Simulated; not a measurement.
System: 1T (CdI2-type) CaI2. Method: rVV10 (PAW).

Numerical settings: plane-wave cutoff 500 eV, scalar-relativistic PAW data made under PBE.

Computed at the level's own relaxed cell.

Q: Predict the volume per atom, lattice parameter a and c axis length.

A: 
- volume per atom: 40.02 Å³/atom
- lattice parameter a: 4.481 Å
- c axis length: 6.905 Å

Spin–orbit coupling is not included.

Computed values are for the static lattice.

Cost on a shared machine: very roughly 2.0 core-minutes.

The program is a first-principles code.
